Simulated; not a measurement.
Starting geometry of a relaxation of a model of amorphous Zr20O41K2, as a machine-learned potential (CHGNet) left it. It is a model cell: composition and starting density were chosen by hand, and all elements were melted together.

```
K2Zr20O41
1.0
    9.42546     0.00000     0.00000
    0.00000     9.42546     0.00000
    0.00000     0.00000     9.42546
Zr O K
20 41 2
Cartesian
  0.93211   2.05967   1.28024
  1.96868   5.97239   9.00526
  4.45050   9.18429   4.10239
  0.42940   3.41338   7.43719
  4.87214   2.63506   2.67141
  4.85683   8.25546   7.35895
  7.97105   3.54850   3.98756
  4.78002   5.79247   4.33617
  7.00031   3.62148   0.21379
  6.92967   1.59102   6.37498
  3.50155   3.27952   5.97027
  3.59009   1.18649   9.16131
  1.32226   8.12537   2.11064
  1.01638   1.08629   4.51788
  4.93715   6.86975   1.04756
  8.12307   6.92859   9.15855
  1.91575   4.96675   2.71243
  0.75337   9.42001   7.88635
  6.90130   5.09613   6.64346
  6.75677   0.39018   0.60168
  4.32413   4.74834   2.47881
  4.89931   4.87271   6.22962
  2.80142   6.67829   1.50765
  6.93753   7.85186   1.22354
  6.60422   3.25047   7.62849
  3.05043   2.06216   1.63718
  8.78405   1.58300   7.28436
  4.22242   7.45865   5.51792
  6.14522   0.45041   8.03109
  0.80369   6.45948   3.39554
  4.73926   8.87721   0.33975
  6.11242   2.87179   4.85182
  1.79321   9.36739   0.51342
  8.29966   2.07410   0.67636
  1.53612   2.57172   5.83820
  6.80462   3.57840   2.33815
  0.28853   6.70485   0.94241
  3.67926   1.84539   4.34872
  8.50326   4.80466   8.46169
  2.09068   4.62114   7.41900
  4.98839   7.44650   3.06274
  5.73375   0.70780   2.72340
  0.55396   3.26442   3.08538
  1.47027   1.96664   8.66448
  0.61072   9.12434   5.83876
  6.77779   6.99300   7.40144
  8.36085   1.63186   4.66415
  2.42197   8.93539   3.71673
  0.70925   7.24912   7.97321
  8.48140   8.97998   9.01895
  4.02805   2.35126   7.59289
  0.28119   0.49372   2.60268
  6.85939   5.53346   4.55249
  8.67721   4.23399   5.85979
  3.92139   6.67079   8.57280
  1.52045   4.24670   0.78262
  5.80210   9.41614   5.62408
  5.44045   2.22023   0.58443
  2.90454   4.80302   4.54297
  3.05409   9.23084   7.57734
  6.37254   5.55775   0.36557
  7.79649   8.05115   4.02379
  1.65052   6.76148   5.71345
```

The numbers are results of PBE, scalar-relativistic without spin-orbit coupling (plane waves to 420 eV, PAW), not measurements. Sampling: the zone centre alone; Fermi-Dirac width 0.02 eV; no spin polarisation. The cell may change its volume and shape.

Cut-offs for bonds: Zr-Zr 3.41 Å, Zr-O 2.90 Å, Zr-K 3.94 Å, O-O 1.58 Å, O-K 3.23 Å, K-K 4.47 Å. Two cations that share two anions don't count as bonded, nor two that share one unless they lie closer than Zr-Zr 3.32 Å, Zr-K 3.83 Å, K-K 4.34 Å.

Q: What does the relaxation do?

A: The energy falls by 22 meV/atom in 16 steps, and the largest force component goes from 0.58 to 0.023 eV/Å. Self-consistency was reached. The volume changes by -2.1 %, to 819.4 Å³ (the energy change holds a step of up to some meV/atom where a fresh plane-wave basis is taken at the new cell). Stress components of up to 0.1 GPa stay. Mean coordination at one set of cut-offs (metal atoms count anions alone where O, N, F or Cl are present): Zr 6.55 to 6.65, O 3.59 to 3.63, K 8.00 to 8.00.

Q: Which 6 atoms move most, and how (Å, apart from the cell's own change and a common shift)?

A: 
```csv
atom,dx,dy,dz
O39,0.41,0.04,0.29
O32,0.02,0.26,0.43
O25,0.40,0.15,0.14
O51,0.35,-0.10,-0.25
O22,-0.15,0.34,0.08
O31,-0.14,0.08,0.34
```
